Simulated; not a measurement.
The starting structures come from a database of crystals and need not be the phases stable at ambient conditions.

Input:

```xyz
2
Lattice="2.7108 0.0000 0.0000 0.0000 2.7108 0.0000 0.0000 0.0000 3.7384" Properties=species:S:1:pos:R:3 pbc="T T T"
Fe     0.0000     0.0000     0.0000
Pd     1.3554     1.3554     1.8692
```

The cell is taken as given; by PBEsol it stands under a pressure of -6.8 GPa.

Signs of the converged moments (0: under 0.4 μB), in the order of the atoms: + 0.

The collinear ferromagnetic order is imposed and was not compared with others. The moments are laid along axes of the conventional cell, in Cartesian components: c = (0.00, 0.00, 1.00); a = (1.00, 0.00, 0.00); a+b = (0.71, 0.71, 0.00). Mesh 18×18×14, Fermi-Dirac width 0.05 eV; energies are free energies at that width, and shape anisotropy is left out.

Task: Give the easy direction and the energies of the other directions that the program with PBEsol with self-consistent spin-orbit coupling yields.

Result: Lowest: c. E(a) − E(c) = 0.15 meV a cell (0.86 MJ/m³); E(a+b) − E(c) = 0.15 meV a cell (0.86 MJ/m³).

Task: The magnetisation is 1.12 MA/m. Give the anisotropy field and the hardness parameter κ = √(K/(μ₀M²)).

Result: With K ≈ 0.86 MJ/m³: μ₀H_a = 2K/M = 1.5 T and κ = 0.74, without thermal spin disorder.
